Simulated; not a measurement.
GaS: response to strain

Base system: GaS in the beta-GaS type structure (space group P6_3/mmc, No. 194; layered, stacked along the Cartesian z axis).

```yaml
crystal:
  lattice:
    - [3.53441, 0.00000, 0.00000]
    - [-1.76721, 3.06089, 0.00000]
    - [0.00000, 0.00000, 15.04125]
  atoms:
    - { symbol: Ga, position: [0.33333, 0.66667, 0.66957] }
    - { symbol: Ga, position: [0.66667, 0.33333, 0.16957] }
    - { symbol: Ga, position: [0.66667, 0.33333, 0.33043] }
    - { symbol: Ga, position: [0.33333, 0.66667, 0.83043] }
    - { symbol: S, position: [0.33333, 0.66667, 0.09695] }
    - { symbol: S, position: [0.66667, 0.33333, 0.59695] }
    - { symbol: S, position: [0.66667, 0.33333, 0.90305] }
    - { symbol: S, position: [0.33333, 0.66667, 0.40305] }
```

Cartesian axes are those of the cell as printed.

Strains are applied to the cell and any free atomic positions relax; under biaxial strain the out-of-plane vector relaxes too.

Levels (PAW, earlier PAW set): PBEsol-D3(BJ) (420 eV, without spin-orbit coupling); HSE06 (420 eV, no spin-orbit coupling); PBEsol+SOC (420 eV, noncollinear with spin-orbit coupling).

Band gaps by level, all at the geometries relaxed with PBEsol-D3(BJ):

```json
[
 {"case": "base", "PBEsol-D3(BJ)": "1.29 eV", "HSE06": "2.09 eV", "PBEsol+SOC": "1.29 eV"},
 {"case": "biaxial strain +0.85 %, plane normal [001], relaxed out of plane", "PBEsol-D3(BJ)": "1.23 eV", "HSE06": "?", "PBEsol+SOC": "1.23 eV"},
 {"case": "isotropic strain −1.95 %", "PBEsol-D3(BJ)": "1.07 eV", "HSE06": "1.83 eV", "PBEsol+SOC": "1.07 eV"},
 {"case": "tensor shear ε_xz = +1.55 %", "PBEsol-D3(BJ)": "1.28 eV", "HSE06": "?", "PBEsol+SOC": "1.28 eV"}
]
```

Problem. Complete the table.

Solution. 
- biaxial strain +0.85 %, plane normal [001], relaxed out of plane, HSE06: 2.03 eV
- tensor shear ε_xz = +1.55 %, HSE06: 2.08 eV

Single points use the geometry relaxed with PBEsol-D3(BJ). The hybrid gap comes from the SCF mesh plus the semilocal run's edge points and a few special points and is an upper bound. The spin-orbit shifts are approximate. No phonon test of stability was made.
